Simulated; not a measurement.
Input and output of a relaxation of cell and atoms for AlN (P6_3mc, 12 atoms in the cell).

Computed with PBEsol-D3BJ, PAW files made with PBE (plane waves).

```
AlN
1.0
    3.14852     0.00000     0.00000
   -1.57426     2.72670     0.00000
    0.00000     0.00000    15.44964
Al N
6 6
Direct
  0.00000   0.00000   0.00000
  0.00000   0.00000   0.50000
  0.66667   0.33333   0.83325
  0.33333   0.66667   0.33325
  0.66667   0.33333   0.16650
  0.33333   0.66667   0.66650
  0.00000   0.00000   0.87460
  0.00000   0.00000   0.37460
  0.66667   0.33333   0.70785
  0.33333   0.66667   0.20785
  0.66667   0.33333   0.04150
  0.33333   0.66667   0.54150
```

Reference input (self-consistent single point, DFT, PBEsol, plane waves, PAW files made with PBE): basis.ecutwfc = 420 eV; kpoints.mp_grid.grid = 12 12 3; hamiltonian.xc = pbesol; hamiltonian.pseudopotentials = {kind: paw} (the program's default PAW files); scf.occupations.method = methfessel_paxton; scf.occupations.width = 0.1 eV. This run's input differs from it in these lines:

```diff
@@ -25,2 +25,3 @@
   xc: pbesol
+  dispersion: d3bj
   pseudopotentials: { paw: { folder: ./paw }, kind: paw }
@@ -28,2 +29,4 @@
   occupations: { method: methfessel_paxton, width: 0.1 eV }
+relax:
+  cell: {}
 output:
```

The program printed (abridged):

```
   [... SCF lines of the steps left out ...]
relax step   1: F+E_penalty+E_count = -5437.92455006 eV  Δ(F+E_penalty+E_count) = +0.000e0 eV  max|allowed force component| = 1.422e-1 eV/Å  Δτ_max = 0.0000 Å  P = -12.784 GPa  Ω = 132.636 Å³  (7 SCF iters, dr2 threshold 1.00e-7 eV, accepted)
relax step   2: F+E_penalty+E_count = -5438.23529404 eV  Δ(F+E_penalty+E_count) = -3.107e-1 eV  max|allowed force component| = 8.361e-2 eV/Å  Δτ_max = 0.0078 Å  P = -6.312 GPa  Ω = 127.712 Å³  energy of the carried Pulay correction = +8.315e-3 eV  [...]
   [... lines left out ...]
relax step   6: F+E_penalty+E_count = -5438.31486553 eV  Δ(F+E_penalty+E_count) = -2.477e-4 eV  max|allowed force component| = 4.597e-4 eV/Å  Δτ_max = 0.0002 Å  P = +0.001 GPa  Ω = 123.568 Å³  energy of the carried Pulay correction = +1.866e-4 eV  [...]
relax step   7: F+E_penalty+E_count = -5438.31471575 eV  Δ(F+E_penalty+E_count) = +1.498e-4 eV  max|allowed force component| = 3.960e-4 eV/Å  Δτ_max = 0.0000 Å  P = -0.000 GPa  Ω = 123.568 Å³  stress off target by 9.53e-4 GPa  SCF on the basis [...]
basis re-selected at this cell: Δ(F+E_penalty+E_count) = +1.498e-4 eV, ΔP = -0.002 GPa vs the last step
the relaxation is at rest under the 12 symmetry operations that the run kept from its start: a minimum is not shown …
Stability not checked (fill_not_monotonic)
Free energy (F): -5438.314716 eV
Internal energy: -5438.314716 eV  (E = F + TS)
   [... lines left out ...]
Fermi energy:    8.900666 eV
  cell:  # Å, volume = 123.5678 Å³
   [... lines left out ...]
    - { symbol: N, position: [0.6666666666666665, 0.3333333333333334, 0.7080150220238447] }
    - { symbol: N, position: [0.33333333333333337, 0.6666666666666669, 0.2080150220238444] }
    - { symbol: N, position: [0.6666666666666665, 0.3333333333333334, 0.04088916934056621] }
    - { symbol: N, position: [0.33333333333333337, 0.6666666666666669, 0.5408891693405664] }
```

The run converged. 

Summary of the result:
| Quantity | Result |
|---|---|
| Free energy E − TS (on the zero of these files) | -5438.3147 eV |
| Top of the valence band (on the code's own zero) | 7.05 eV |
| Gap on the k-point mesh | 3.70 eV |
| Pressure | 0.00 GPa |
| Dispersion energy | -2.747 eV |
| Final cell | a = b = 3.083 Å, c = 15.015 Å, α = β = 90.00°, γ = 120.00° |
| Final volume per atom | 10.30 Å³ |
| Relaxation steps | 7 |

The starting cell was generated: these elements placed on a structure prototype, without a prior relaxation; it need not be a known phase or ordering of this composition. Its lattice was rescaled by a random factor within 2.5 % of one. The relaxation keeps the symmetry of its start, so its end need not be a minimum. The program's pressure includes its estimate of the finite-basis (Pulay) stress.

Cost on one core of a shared machine: roughly 40 s.

Keys are those of the program.
